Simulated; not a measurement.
Band structure of a (001) slab of CaSi2 (cut from a parent of space group no. 166; 9 atoms in the cell).

```xyz
9
Lattice="3.8383 0.0000 0.0000 -1.9191 3.3240 0.0000 0.0000 0.0000 28.8798" Properties=species:S:1:pos:R:3 pbc="T T T"
Ca     0.0000     0.0000    19.7185
Ca     1.9191     1.1080     9.1614
Ca     0.0000     2.2160    14.4399
Si     1.9191     1.1080    21.8798
Si     0.0000     0.0000     7.0000
Si     0.0000     2.2160    11.3228
Si     1.9191     1.1080    12.2785
Si     0.0000     0.0000    16.6013
Si     0.0000     2.2160    17.5571
```

Computed with PBE, PAW files (plane waves).

Settings: kpoints.mp_grid.grid = 8 8 1; hamiltonian.xc = pbe; hamiltonian.pseudopotentials = {kind: paw} (the program's default PAW files); scf.occupations.method = fermi_dirac; scf.occupations.width = 0.1 eV; kpoints.band_path.path = [[0.0, 0.0, 0.0], [0.5, 0.0, 0.0], [0.33333333, 0.33333333, 0.0], [0.0, 0.0, 0.0]]; kpoints.band_path.npoints = 8.

The starting cell comes from a database of computed structures (which also holds hypothetical and non-ambient phases and stackings), without a prior relaxation at this level. The slab is cut from that crystal, and its faces are unrelaxed. Spin polarisation is off, though cut faces can carry moments; the slab shows no gap.

Levels in eV from the Fermi level, bands 24 to 31:
| point | 24 | 25 | 26 | 27 | 28 | 29 | 30 | 31 |
|---|---|---|---|---|---|---|---|---|
| Γ | -0.56 | -0.41 | 0.80 | 1.10 | 1.84 | 1.96 | 1.96 | 2.14 |
| M | -1.74 | -1.57 | -1.54 | -0.06 | -0.03 | 0.30 | 0.86 | 1.06 |
| K | -1.65 | -1.06 | -1.05 | -0.83 | -0.83 | 0.16 | 0.16 | 0.72 |

Bands cross the Fermi level along this path, so the cell is metallic at this level.

Keys are those of the program.
